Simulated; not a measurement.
Spacing of the highest filled and lowest empty level at the zone centre in eight small model glasses of hand-chosen composition and density, fast-quenched (anions pushed apart in CHGNet runs), each at its PBE geometry, by PBE and by r2SCAN (plane waves, PAW). The cells are the first eight to finish that balance their formal charges, show no moments and no lower geometry on charging where those were tested, and have a gap at both levels; defect levels can set the spacings.

```json
[
 {"cell": "Si24O47F2", "quench by": "CHGNet", "pressure (GPa)": "0.0", "levels at the gap": "localised at the filled edge", "PBE (eV)": "5.28", "experiment, tabulated (eV)": "-"},
 {"cell": "Si20P2O45", "quench by": "CHGNet", "pressure (GPa)": "-0.1", "levels at the gap": "localised at the filled edge", "PBE (eV)": "4.43", "experiment, tabulated (eV)": "-"},
 {"cell": "Hf10Si10O31N6", "quench by": "CHGNet", "pressure (GPa)": "0.0", "levels at the gap": "localised at the filled edge", "PBE (eV)": "3.50", "experiment, tabulated (eV)": "-"},
 {"cell": "In9Ga9Zn9O36", "quench by": "CHGNet", "pressure (GPa)": "-0.6", "levels at the gap": "spread", "PBE (eV)": "0.77", "experiment, tabulated (eV)": "-"},
 {"cell": "Hf18O36", "quench by": "CHGNet", "pressure (GPa)": "0.0", "levels at the gap": "localised at the filled edge", "PBE (eV)": "3.79", "experiment, tabulated (eV)": "-"},
 {"cell": "Si24O36N8", "quench by": "CHGNet", "pressure (GPa)": "0.0", "levels at the gap": "localised at the filled edge", "PBE (eV)": "4.02", "experiment, tabulated (eV)": "-"},
 {"cell": "Si30N40", "quench by": "CHGNet", "pressure (GPa)": "0.0", "levels at the gap": "localised at the filled edge", "PBE (eV)": "2.18", "experiment, tabulated (eV)": "-"},
 {"cell": "In24O36", "quench by": "CHGNet", "pressure (GPa)": "0.0", "levels at the gap": "localised at the filled edge", "PBE (eV)": "0.46", "experiment, tabulated (eV)": "-"}
]
```

Question: What does r2SCAN give, and how does it move these values against PBE?

Answer: Si24O47F2 6.02, Si20P2O45 5.14, Hf10Si10O31N6 3.94, In9Ga9Zn9O36 1.22, Hf18O36 4.23, Si24O36N8 4.59, Si30N40 2.60, In24O36 0.92 eV. It raises them by +0.42 to +0.73 eV, +0.53 eV on average. A straight line through the eight gives r2SCAN = 1.05 × PBE +0.37 eV, with a scatter of 0.08 eV.
